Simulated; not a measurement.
**GaAs: x(Al) = 0.25, 8 atoms, I-42m**

Start from GaAs in the zinc blende structure (space group F-43m, No. 216; a = 5.667 Å).

The other end (x = 1) is AlAs in the zinc blende structure (space group F-43m, No. 216): 22.88 Å³/atom, gap 1.82 eV.

Now apply this change: a fraction x = 0.25 of the Ga sites is given to Al, ordered in a cell of 8 atoms (starting symmetry I-42m) and fully relaxed.

The values are results of an electronic-structure code, r2SCAN, PAW, cutoff 500 eV, no spin-orbit coupling, not measurements. Settings: 8×8×8 k-points, 0.05 eV Fermi–Dirac smearing, for the changed cell.

- Volume per atom = 22.79 Å³ (base 22.75 Å³)
- Density = 4.88 g/cm³ (base 5.28 g/cm³)
- Shortest interatomic distance = 2.454 Å (base 2.454 Å)
- Band gap = 1.34 eV (base 0.96 eV)
- Gap character (in this cell's own zone, which can be folded) = direct at Γ (base direct at Γ)
- Electron mass = 0.084 mₑ along c, 0.075 mₑ across (at Γ) (base 0.051 mₑ (at Γ))
- Valence-band top at Γ (three highest levels, from the VBM) = 0.00, 0.00, -0.01 eV (base 0.00, 0.00, 0.00 eV)
- Mixing energy = +3 meV/atom
- Deviation of the volume from the linear (Vegard-type) interpolation = 0.0 %
- Bowing parameter b of this ordering, from Eg = [1−x] Eg[0] + x Eg[1] − b x [1−x] = -0.9 eV
- Mean first-shell distances = Ga–As 2.456 Å (end compound 2.454 Å), Al–As 2.454 Å (end compound 2.459 Å)

Each cell is one ordered arrangement of few atoms, which overstates ordering effects compared with a random alloy. Effective masses come from finite differences of ±0.01 Å⁻¹. No phonon test of stability was made. k-point labels follow each cell's own Brillouin zone.
